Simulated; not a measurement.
A 65-atom cell of Ge interstitial in germanium, charge 0, off equilibrium (a step of a relaxation). Computed with PBE, PAW (plane waves to 420 eV). 2×2×2 shifted k-points, no spin polarisation. The relaxation began from host sites, with small random moves. Other starts of this defect can end lower.

```
65
Lattice="11.520 0.000 0.000 0.000 11.520 0.000 0.000 0.000 11.520" Properties=species:S:1:pos:R:3 pbc="T T T"
Ge     0.002     0.005     0.007
Ge    -0.003     2.888     2.876
Ge     1.449     1.440     1.440
Ge     1.438     4.314     4.314
Ge     2.878     0.003     2.872
Ge     2.885     2.882    -0.007
Ge     4.324     1.437     4.313
Ge     4.315     4.296     1.495
Ge     0.008     0.005     5.759
Ge     0.000     2.872     8.644
Ge     1.441     1.449     7.200
Ge     1.439     4.326    10.086
Ge     2.886    -0.001     8.634
Ge     2.886     2.878     5.753
Ge     4.312     1.442    10.078
Ge     4.326     4.322     7.193
Ge     0.007     5.755     0.004
Ge     0.007     8.642     2.875
Ge     1.448     7.203     1.438
Ge     1.445    10.075     4.315
Ge     2.893     5.808     2.846
Ge     2.876     8.646    -0.006
Ge     4.324     7.162     4.274
Ge     4.324    10.088     1.442
Ge     0.006     5.766     5.762
Ge    -0.003     8.640     8.649
Ge     1.432     7.204     7.202
Ge     1.445    10.079    10.087
Ge     2.873     5.760     8.646
Ge     2.873     8.643     5.764
Ge     4.319     7.209    10.078
Ge     4.321    10.089     7.199
Ge     5.760    -0.002    -0.009
Ge     5.750     2.939     2.874
Ge     7.200     1.433     1.435
Ge     7.258     4.333     4.314
Ge     8.631    -0.001     2.880
Ge     8.648     2.883     0.001
Ge    10.088     1.438     4.324
Ge    10.081     4.326     1.446
Ge     5.761    -0.007     5.754
Ge     5.759     2.871     8.638
Ge     7.195     1.437     7.193
Ge     7.202     4.314    10.087
Ge     8.642    -0.005     8.647
Ge     8.642     2.885     5.753
Ge    10.077     1.434    10.074
Ge    10.087     4.324     7.204
Ge     5.751     5.747    -0.058
Ge     5.750     8.694     2.855
Ge     7.146     7.180     1.423
Ge     7.198    10.084     4.328
Ge     8.653     5.806     2.844
Ge     8.646     8.633    -0.001
Ge    10.082     7.203     4.312
Ge    10.084    10.082     1.448
Ge     5.729     5.713     5.739
Ge     5.765     8.648     8.641
Ge     7.202     7.203     7.192
Ge     7.203    10.084    10.072
Ge     8.642     5.769     8.639
Ge     8.639     8.644     5.752
Ge    10.072     7.204    10.083
Ge    10.084    10.072     7.199
Ge     5.810     5.793     2.876
```

Which atoms (counted from 1) feel the largest forces, and how much energy is released by the end of this relaxation?


| atom | Fx | Fy | Fz | size (eV/Å) |
|---|---|---|---|---|
| Ge51 | 0.98 | 1.14 | -1.05 | 1.83 |
| Ge23 | -0.67 | 1.25 | 1.05 | 1.76 |
| Ge34 | 0.45 | -1.44 | 0.32 | 1.54 |
| Ge8 | -0.69 | -0.09 | -1.27 | 1.45 |
| Ge21 | -1.06 | -0.58 | 0.21 | 1.23 |
| Ge57 | 0.43 | 0.34 | 0.84 | 1.00 |
Relaxation lowers the energy by 0.83 eV.
